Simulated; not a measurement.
**How the smallest direct gap on the k points sampled of SrO2 (I4/mmm, No. 139; structure not from a measured cell) moves with the method**

No measured value is used here.

```
level (code)           value (eV)  cell (Å³/atom)
---------------------  ----------  --------------
LDA                 2.53           13.01
r²SCAN+rVV10  (withheld)           13.71
HSE06               4.64           13.61
PBE0                5.40           13.61
r²SCAN0             5.73           13.61
```

Task: What belongs in the gaps?

Result: 
- r²SCAN+rVV10, value (eV): 3.41

Computed values are for a static lattice. Spin–orbit coupling is included only where a level's name says +SOC; with heavier elements it mostly lowers gaps and can invert bands.  Values are at the PBEsol cell; LDA at the level's own relaxed cell; r²SCAN+rVV10 at the level's own equilibrium cell. Cutoffs and k meshes differ between the levels. The program's density-functional and Hartree–Fock values are scalar-relativistic unless marked +SOC, with PAW data made under PBE.
